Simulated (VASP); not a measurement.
## LaB6: transverse stress against strain

LaB6 (cab6, Pm-3m, 10.250 Å³/atom and stress up to 0.18 GPa in the relaxed cell, cube axes along x, y and z) under an equal strain ε along x and y, with z held. PBE in VASP (plane waves, PAW), 600 eV, 12×12×12 Γ-centred mesh, Methfessel-Paxton smearing 0.10 eV; ions are relaxed, or left where forces stay under 0.02 eV/Å, within the symmetry of each cell. Stress is positive for a compressed cell.

Here s stands for strain and y for stress zz.

```csv
strain (%),stress zz (GPa)
-3.00,?
-1.50,0.63
-1.00,0.35
0.00,-0.18
0.50,-0.40
1.50,-0.86
```

Using a straight line, estimate the missing y at s = -3.00 from the other rows, showing the fit.

Means: s -0.10000, y -0.092. About the means, the sum of products is -2.8310 and the sum of squares of s is 5.7000; the slope is their ratio. Least squares gives y = -0.142 - 0.4967·s. Residuals (row less fit): 0.027, -0.005, -0.038, -0.010, 0.027; standard error 0.032 (degrees of freedom: 3). The slope gives the elastic constant 2C12 = about 50 GPa. At the withheld row, y = -0.142 - 0.4967 × (-3.0) = 1.348 GPa. The calculation gives 1.54 GPa, 0.192 GPa above the prediction (8.0 % of the range of y in the table). The row lies outside the fitted rows, so this is an extrapolation. From the scatter of the fitted rows alone, a prediction at this place has a standard error of 0.052 GPa, so the miss is 3.7 times that.

A polynomial of degree 2 through the 10 other runs of the series gives 1.53 there, so most of the miss is curvature that the fit leaves out. In a metal these values are sensitive to mesh and smearing; energies are taken to zero smearing, stresses follow the free energy. For LaB6: the electron count is odd and the run is not spin-polarised, which forces a metal. Rows are the converged runs of the series near zero and its far end, less any whose ions stayed unrelaxed beside relaxed ones; series whose fitted rows scatter by over a few per cent of the range, as at a crossing or softening among them, aren't shown in this form. Most that stay on the fit to the last digits aren't either.
